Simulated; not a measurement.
Consider a (110) superlattice of 7 layers of BeTe and 7 of MgS (both in the zinc blende type), in-plane lattice that of BeTe; the cell holds Be7Te7Mg7S7 (MgS held in this type, which need not be the stable form). Offsets are the edge of MgS less that of BeTe.

Methods: PBE (plane waves to 420 eV, PAW); HSE06 (plane waves to 420 eV, PAW). Geometries and values that name no level are of the first. No spin–orbit coupling; with elements this heavy it can move edges by tenths of an eV. Its k-point mesh 6×4×1, Fermi–Dirac width 0.01 eV. HSE06 ran on meshes of its own (5×4×5); its edges and gaps are taken over the mesh and over extra points off it, mostly where PBE has its edges.

Problem. Predict its period, gap and band alignment.

Solution. The period is 28.14 Å. The in-plane lattice vector is 4.005 Å and the strain of bulk MgS held on this lattice, in plane and along the normal is -0.60 %, then +0.52 %. The PBE gap of the superlattice over the mesh and listed points off it is 1.72 eV, the valence offset, MgS less BeTe (PBE) comes out as -2.05 eV and the valence offset, MgS less BeTe (HSE06 edges on the PBE line-up) comes out as -2.33 eV.
